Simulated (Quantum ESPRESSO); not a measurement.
# Short convergence ladders for Sn (R-3m, 2 atoms in the cell)

```
Sn
1.0
    0.00000     3.25423     3.25423
    3.25423     0.00000     3.25423
    3.25423     3.25423     0.00000
Sn
2
Direct
  0.00443   0.00443   0.00443
  0.25000   0.25000   0.25000
```

Base method: PBE, SSSP 1.1.2 efficiency (PBE) pseudopotentials (plane waves; Quantum ESPRESSO).

Base settings: ecutwfc = 40 Ry; ecutrho = 320 Ry; occupations = smearing; smearing = fd; degauss = 0.00147 Ry; potentials = {Sn: Sn_pbe_v1.uspp.F.UPF}; K_POINTS = automatic 3 3 3 0 0 0; conv_thr = 1e-10 Ry.

The count of work is k-points × plane waves × bands × iterations; it is no time. 

**The k-point mesh**

The second cell is the first with its lattice scaled by 0.98.

Only quantities that move along the ladder and can be compared are tabulated.

| K_POINTS | free energy less the last step's (meV/atom) | energy of the compressed cell less the first (meV/atom) | pressure (GPa) | largest difference of a force vector from the last step's (eV/Å) | count of work / last |
|---|---|---|---|---|---|
| automatic 2 2 2 0 0 0 | 1073.01 | 168.58 | 11.44 | 0.578 | 0.014 |
| automatic 3 3 3 0 0 0 | 287.61 | 80.97 | 4.74 | 0.259 | 0.019 |
| automatic 5 5 5 0 0 0 | 38.78 | 59.43 | 3.06 | 0.036 | 0.061 |
| automatic 7 7 7 0 0 0 | 8.70 | 56.97 | 2.88 | 0.002 | 0.14 |
| automatic 9 9 9 0 0 0 | 2.59 | 56.74 | 2.89 | 0.005 | 0.25 |
| automatic 11 11 11 0 0 0 | 0.79 | 56.87 | 2.90 | 0.006 | 0.42 |
| automatic 15 15 15 0 0 0 | 0.00 | 56.89 | 2.89 | 0.000 | 1.0 |

Coarsest K_POINTS that holds the pressure within 1 GPa of the last step, with all finer ones: automatic 5 5 5 0 0 0, at 0.061 of the last step's count of work; the step before is off by 1.9 GPa.

Coarsest K_POINTS that holds the energy of the compressed cell less the first within 0.5 meV/atom of the last step, with all finer ones: automatic 7 7 7 0 0 0, at 0.14 of the last step's count of work; the step before is off by 2.5 meV/atom.

Coarsest K_POINTS that holds the forces within 0.02 eV/Å of the last step, with all finer ones: automatic 7 7 7 0 0 0, at 0.14 of the last step's count of work; the step before is off by 0.036 eV/Å.

The energy difference between the two cells stays within 1 meV/atom of the last step's from automatic 7 7 7 0 0 0 on, the total only from automatic 11 11 11 0 0 0 on: much of the error is common to both cells and cancels.

**The k-point mesh at a smearing width of 0.05 eV**

In this ladder: degauss = 0.0036749 Ry.

The second cell is the first with its lattice scaled by 0.98.

Only quantities that move along the ladder and can be compared are tabulated.

```csv
K_POINTS,free energy less the last step's (meV/atom),energy of the compressed cell less the first (meV/atom),pressure (GPa),largest difference of a force vector from the last step's (eV/Å),count of work / last
automatic 3 3 3 0 0 0,284.26,81.53,4.75,0.210,0.023
automatic 5 5 5 0 0 0,38.09,59.55,3.08,0.020,0.073
automatic 7 7 7 0 0 0,8.37,57.19,2.91,0.005,0.17
automatic 10 10 10 0 0 0,1.14,57.04,2.90,0.009,0.40
automatic 14 14 14 0 0 0,0.00,56.94,2.90,0.000,1.0
```

Coarsest K_POINTS that holds the energy of the compressed cell less the first within 1 meV/atom of the last step, with all finer ones: automatic 7 7 7 0 0 0, at 0.17 of the last step's count of work; the step before is off by 2.6 meV/atom.

Coarsest K_POINTS that holds the pressure within 0.1 GPa of the last step, with all finer ones: automatic 7 7 7 0 0 0, at 0.17 of the last step's count of work; the step before is off by 0.19 GPa.

Coarsest K_POINTS that holds the forces within 0.01 eV/Å: not settled: the last two steps still differ by 0.009 eV/Å, over half the tolerance, so the ladder does not show it.

**The mesh under tetrahedron occupations**

In this ladder: occupations = tetrahedra_opt; smearing = default; degauss = default.

Only quantities that move along the ladder and can be compared are tabulated.

| K_POINTS | free energy less the last step's (meV/atom) | pressure (GPa) | largest difference of a force vector from the last step's (eV/Å) | count of work / last |
|---|---|---|---|---|
| automatic 4 4 4 0 0 0 | 99.79 | 3.30 | 0.027 | 0.039 |
| automatic 6 6 6 0 0 0 | 18.25 | 2.89 | 0.004 | 0.096 |
| automatic 9 9 9 0 0 0 | 2.69 | 2.86 | 0.001 | 0.23 |
| automatic 13 13 13 0 0 0 | 0.30 | 2.87 | 0.001 | 0.55 |
| automatic 16 16 16 0 0 0 | 0.00 | 2.87 | 0.000 | 1.0 |

Coarsest K_POINTS that holds the pressure within 0.05 GPa of the last step, with all finer ones: automatic 6 6 6 0 0 0, at 0.096 of the last step's count of work; the step before is off by 0.43 GPa.

Coarsest K_POINTS that holds the free energy within 1 meV/atom of the last step, with all finer ones: automatic 13 13 13 0 0 0; the step before is off by 2.7 meV/atom.

Coarsest K_POINTS that holds the forces within 0.01 eV/Å of the last step, with all finer ones: automatic 6 6 6 0 0 0, at 0.096 of the last step's count of work; the step before is off by 0.027 eV/Å.

On the base run: the starting cell has typed, rounded lattice constants, without a prior relaxation at this level. Its lattice was rescaled by up to half a per cent. One atom was moved a little off its site on purpose. In the base run, with a pressure of about 5 GPa the cell is away from its equilibrium volume at this level. Without a gap this mesh is coarse (it stands for a supercell whose shortest vector is 14 Å).
